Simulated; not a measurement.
Mo: energy against strain

Mo (bcc, Im-3m, 15.794 Å³/atom at rest, cube axes along x, y and z) under a strain ε along a cube axis (axis z), the other axes held. PBE in a plane-wave DFT program (PAW, default set), 420 eV, 29×29×29 Γ-centred mesh, Fermi-Dirac smearing 0.10 eV; ions are relaxed within the symmetry of each cell.

Here s stands for strain and y for E less E0.

```csv
strain (%),E less E0 (meV/atom)
-3.00,?
-1.50,5.19
-1.00,2.26
-0.50,0.54
0.00,0.00
0.50,0.59
1.00,2.29
1.50,5.04
```

Q: Fit y against s with a parabola, and predict the withheld value at s = -3.00.

A: Least squares gives y = -0.001 - 0.0243·s + 2.2743·s². Residuals (row less fit): 0.037, -0.038, -0.040, 0.001, 0.035, 0.041, -0.040; standard error 0.047 (degrees of freedom: 4). Twice the quadratic coefficient over the volume, 2 × 2.2743 meV × 10⁴ × 0.1602 / 15.794 Å³, is the elastic constant C11 = 461 ± 4 GPa. At the withheld row, y = -0.001 - 0.0243 × (-3.0) + 2.2743 × (-3.0)² = 20.541 meV/atom. The calculation gives 21.60 meV/atom, 1.059 meV/atom above the prediction (4.9 % of the range of y in the table). The row lies outside the fitted rows, so this is an extrapolation. From the scatter of the fitted rows alone, a prediction at this place has a standard error of 0.180 meV/atom, so the miss is 5.9 times that.

One order more, fitted to all 13 runs of the series, follows each within 0.01, so the miss is the next term of a smooth law. In a metal these values are sensitive to mesh and smearing; energies are taken to zero smearing, stresses follow the free energy. Rows are the converged runs of the series near zero and its far end; series whose fitted rows scatter by over a few per cent of the range, as at a crossing or softening among them, aren't shown in this form. Most that stay on the fit to the last digits aren't either.
